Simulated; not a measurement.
Response to strain and stress in SnO2

The reference is SnO$_{2}$ in the rutile structure (space group P4_2/mnm, No. 136).

```yaml
crystal:
  lattice:
    - [4.82763, 0.00000, 0.00000]
    - [0.00000, 4.82763, 0.00000]
    - [0.00000, 0.00000, 3.23793]
  atoms:
    - { symbol: Sn, position: [0.50000, 0.50000, 0.50000] }
    - { symbol: Sn, position: [0.00000, 0.00000, 0.00000] }
    - { symbol: O, position: [0.30660, 0.30660, 0.00000] }
    - { symbol: O, position: [0.69340, 0.69340, 0.00000] }
    - { symbol: O, position: [0.80660, 0.19340, 0.50000] }
    - { symbol: O, position: [0.19340, 0.80660, 0.50000] }
```

Cartesian axes are those of the cell as printed.

Strains are applied to the cell and any free atomic positions relax; under biaxial strain the out-of-plane vector relaxes too; under stress the whole cell relaxes.

All numbers come from PBE (plane waves to 420 eV, PAW, no spin-orbit coupling), earlier PAW set.

Candidates:
(a) uniaxial stress, 2 GPa compression along x
(b) biaxial strain −4.06 %, plane normal [001], relaxed out of plane
(c) isotropic strain +0.67 %
(d) strain tensor (xx, yy, zz, yz, xz, xy) = (+1.48, −1.12, −2.20, −0.71, +1.31, −1.01) %
(e) uniaxial strain ε_xx = +1.63 %

For the base:

```
Property   Result
--------  -------
Band gap  0.68 eV
```

Q: Order them by band gap, highest first.

A: (b) biaxial strain −4.06 %, plane normal [001], relaxed out of plane (1.05 eV), (d) strain tensor (xx, yy, zz, yz, xz, xy) = (+1.48, −1.12, −2.20, −0.71, +1.31, −1.01) % (0.96 eV), (a) uniaxial stress, 2 GPa compression along x (0.73 eV), (e) uniaxial strain ε_xx = +1.63 % (0.56 eV), (c) isotropic strain +0.67 % (0.48 eV)

Semilocal Kohn–Sham gaps tend to fall short of experiment. Stability under load was not tested beyond the relaxation. The base started in Pnnm and relaxed to P4_2/mnm at this level.

The program is an electronic-structure code.
